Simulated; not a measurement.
Base system: MoS2 (space group P6_3/mmc, No. 194; a = 3.1090 Å, c = 11.7090 Å; layered, stacked along the Cartesian z axis). Axes: x lies along a and z along c of the hexagonal cell.

The values are results of PBEsol-D3(BJ), scalar-relativistic without spin-orbit coupling, not measurements.

Now apply this change: the cell is compressed by 2.40 % along z with no lateral relaxation, atoms relaxed at fixed cell.

Question: Predict the stress tensor and what it implies for the stiffness.

Answer: Stress of the strained cell less that of the base (GPa, compression positive):
```
   0.51    0.00    0.00
   0.00    0.51    0.00
   0.00    0.00    2.91
```

Then −Δσ_ii/ε with ε = -0.0240 gives secant stiffness values (nonlinear terms included at this strain): C33 ≈ 121 GPa, C13 ≈ 21 GPa and C23 ≈ 21 GPa.

Whether these cells are dynamically stable was not tested.
